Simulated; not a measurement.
H on the 1x1 (100) surface of rock-salt HfC (cut with top plane C + Hf), one in a 2x2 cell, energies for each (43.3 Å²). Energies are against ½ H2(g), without zero-point or thermal terms; each row is named by its start.

Method: PBE (plane waves to 420 eV, PAW).

Set-up: 33 atoms, 7.0 Å thick at the start under the adsorbate (thin: gaps and levels are the slab's own); mesh 4x4x1; 0.1 eV smearing; dipole correction on; 16 atoms held, the rest relaxed; each run with such symmetry as its start has; no spin, no spin-orbit, no U, no dispersion correction.

A negative adsorption energy means that the adsorbate is more stable on the surface than in its reference. Heights count from the host atoms within 0.3 Å of the top one.

| starting site | E_ads (eV) | height (Å) | nearest host atom (Å) | bonded to | Δ work function (eV) | lateral drift (Å) |
|---|---|---|---|---|---|---|
| top C | -0.43 | 1.23 | C 1.13 | C | -0.63 | 0.0 |
| top Hf | 1.34 | 2.07 | Hf 1.91 | Hf | ? | 0.0 |
| hollow C-C-Hf-Hf | 0.79 | 0.94 | C 1.87 | 2 Hf | -0.22 | 0.0 |
| bridge C-Hf (span 2.3 Å) | -0.43 | 1.23 | C 1.13 | C | -0.63 | 1.1 |

Q: Some entries are withheld; supply them.

A: 
- top Hf, Δ work function (eV): 1.49
